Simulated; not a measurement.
Registries of Cu-slab on GaN-ML (the planes next to the gap being Ga/N below and Cu above; GaN-ML a predicted or substrate-bound sheet, here free; layers strained to one cell of four GaN units under seven Cu atoms per Cu layer, with a twist of −19.1° in B and 139.1° in A and C); energies are over the lowest registry tried, which need not be among these:

A. antiparallel, shifted by (2/3,1/3), started at 2.1 Å
B. parallel, shifted by (2/3,1/3), started at 2.1 Å
C. antiparallel, no shift, started at 2.1 Å

Calculation: PBE+D3(BJ) (plane waves to 420 eV, PAW). Spin–orbit coupling is left out. A dipole correction is on.

### Question
Order them by energy over the lowest registry, lowest first.

### Answer
A (0.0 meV/Å²), B (0.7 meV/Å²), C (1.3 meV/Å²)
